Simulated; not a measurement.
# A computed series for BAs: alloy series

Consider BAs in the zinc blende structure (space group F-43m, No. 216; a = 4.784 Å).

The other end (x = 1) is BP in the zinc blende structure (space group F-43m, No. 216): 11.67 Å³/atom, gap 1.41 eV.

P replaces a fraction x of As; each row is one arrangement (x, atoms in the cell, starting space group or random), fully relaxed.

Method: plane-wave PAW DFT at the r2SCAN level (unnamed code 500 eV), no spin-orbit coupling.

```tsv
P fraction x	volume per atom (Å³/atom)
0	13.685
0.25 (Cm, 8 atoms)	13.156
0.25 (P-4m2, 8 atoms)	13.157
0.25 (Pmm2, 8 atoms)	13.153
0.333 (Imm2, 6 atoms)	?
0.5 (Pmn2_1, 8 atoms)	12.641
0.5 (Cm, 8 atoms)	12.636
0.667 (I-4m2, 6 atoms)	12.313
1	11.670
```

**Question.** Fit V(x) = (1 − x) V(0) + x V(1) − b x(1 − x) with the ends held (b = 0 is Vegard's rule) to the rows shown and predict the withheld row.

**Answer.** Least squares on the printed values gives b = 0.14 Å³/atom, against 13.014 Å³/atom from the straight line alone (largest residual 0.005 Å³/atom); this predicts 12.982 Å³/atom, and the run gives 12.976 Å³/atom, 0.006 lower.

Each cell is one ordered arrangement of few atoms, which overstates ordering effects compared with a random alloy. No phonon test of stability was made.
